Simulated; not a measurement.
Consider the following.

```
CELL_PARAMETERS angstrom
      5.89473     0.00000     0.00000
      0.00000     5.89473     0.00000
      0.00000     0.00000     6.03778
ATOMIC_POSITIONS crystal
  Cs 0.00000 0.00000 0.00000
  Pb 0.50000 0.50000 0.50000
  Br 0.50000 0.00000 0.50000
  Br 0.00000 0.50000 0.50000
  Br 0.50000 0.50000 0.00000
```

No spin polarisation.

The values are results of DFT with PBE, PAW potentials and a 420 eV plane-wave cutoff, without spin-orbit coupling, not measurements. Γ-centred 6×6×6 mesh, Fermi–Dirac width 0.05 eV.

What gap character does the calculation give?

Direct at A.

What is the computed electron mass?

0.090 mₑ out of plane, 0.77 mₑ in plane (at R).

With Pb present, leaving out spin-orbit coupling can change the band edges. The cells carry an imposed strain or load. Masses are band curvatures over ±0.01 Å⁻¹ around the edge. No phonon test of stability was made. The cell was made from CsPbBr$_{3}$ in the cubic perovskite structure (space group Pm-3m, No. 221) by this change: biaxial strain −1.80 %, plane normal [001], relaxed out of plane. Many cubic perovskites are stable only at high temperature; tilts and polar distortions were not tested. This is not the structure that CsPbBr3 has at room temperature and ambient pressure.
